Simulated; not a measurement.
wurtzite GaN, (10-10) cell, strained to SiC -2.0% (held in plane at the lattice of SiC strained by -2 %): strain -5.84 and -5.17 % in plane, +3.79 % along the normal after relaxing.

```
CELL_PARAMETERS angstrom
      3.03010     0.00000     0.00000
      0.00000     4.97274     0.00000
      0.00000     0.00000     5.78489
ATOMIC_POSITIONS crystal
  Ga 0.00000 0.99537 0.99668
  N  0.00000 0.38063 0.99086
  Ga 0.50000 0.49537 0.16998
  N  0.50000 0.88063 0.17580
  Ga 0.50000 0.99537 0.49668
  N  0.50000 0.38063 0.49086
  Ga 0.00000 0.49537 0.66998
  N  0.00000 0.88063 0.67580
```

Levels used, each named beside its values: PBE (plane waves to 420 eV, PAW); PBE with spin-orbit coupling (plane waves to 420 eV, PAW); HSE06 (plane waves to 420 eV, PAW); HSE06 with spin-orbit coupling (plane waves to 420 eV, PAW). Geometries and values that name no level are of the first. Values not marked SOC have no spin–orbit coupling; PBE gaps are too small against experiment. Its k-point mesh 10×6×6, Fermi–Dirac width 0.01 eV. HSE06 ran on meshes of its own (7×4×4, 6×4×3); its edges and gaps are taken over the mesh and over extra points off it, mostly where PBE has its edges.

All levels ran on one geometry.

| level | mesh | gap (eV) | valence edge over the mean potential (eV) | conduction edge (eV) |
|---|---|---|---|---|
| PBE | 10×6×6 | 1.90 | 5.15 | 7.05 |
| HSE06 | 7×4×4 | 3.20 | 4.29 | 7.49 |
| PBE+SOC | 10×6×6 | 1.90 | 5.15 | 7.05 |
| HSE06+SOC | 6×4×3 | 3.20 | 4.29 | 7.49 |
